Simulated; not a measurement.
Consider MgTe in the wurtzite structure (space group P6_3mc, No. 186; a = 4.5089 Å, c = 7.3377 Å).

Structures relaxed with LDA, no SOC.

Base:

Simulated powder pattern, Cu Kα1, λ = 1.54056 Å (kinematic, ideal powder, no thermal factors, no anomalous dispersion; the 14 strongest lines at most, above 2 %, up to 2θ = 90°):

| 2θ (°) | I/Imax (%) | hkl |
|---|---|---|
| 22.75 | 45 | (100) |
| 24.24 | 37 | (002) |
| 25.82 | 100 | (101) |
| 33.49 | 24 | (102) |
| 39.96 | 41 | (110) |
| 43.63 | 43 | (103) |
| 47.28 | 36 | (112) |
| 48.19 | 18 | (201) |
| 60.64 | 16 | (203) |
| 64.33 | 15 | (211) |
| 65.55 | 8.1 | (114) |
| 68.21 | 11 | (105) |
| 75.12 | 17 | (213) |
| 77.80 | 8.1 | (302) |

The change: every lattice vector is shortened by 0.60 %; the atoms relax in the strained cell.

### Question
How do the reflections move or split?

### Answer

Simulated powder pattern, Cu Kα1, λ = 1.54056 Å (kinematic, ideal powder, no thermal factors, no anomalous dispersion; the 14 strongest lines at most, above 2 %, up to 2θ = 90°):

```tsv
2θ (°)	I/Imax (%)	hkl
22.89	45	(100)
24.39	37	(002)
25.98	100	(101)
33.69	24	(102)
40.21	41	(110)
43.91	43	(103)
47.59	36	(112)
48.50	18	(201)
61.04	16	(203)
64.77	15	(211)
66.00	8.0	(114)
68.68	11	(105)
75.65	17	(213)
78.35	8.1	(302)
```

The indices refer to the base's conventional cell; one index is shown for lines that coincide.

Whether these cells are dynamically stable was not tested.
